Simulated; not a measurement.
The complex Mo vacancy + Cr on the Mo site in bcc Mo (the Mo site; Mo 2.74 Å away) and its isolated parts, neutral cells.

All values below come from PBE, PAW (plane waves to 420 eV). Cell and caveats: 54-site cell; 4×4×4 shifted k-points; no Hubbard U; finite-size errors of tenths of an eV; the relaxation kept the symmetry of the starting site.

```tsv
defect	charge	E_f, elements as references (eV)
Mo vacancy	0	2.96
Cr on the Mo site	0	0.34
```

Q: Is the complex bound, and by how much?

A: The complex has E_f = 3.37 eV, and the binding energy (positive if bound) is 2.96 + 0.34 − (3.37) = -0.07 eV, within the error of this cell, so no clear binding.
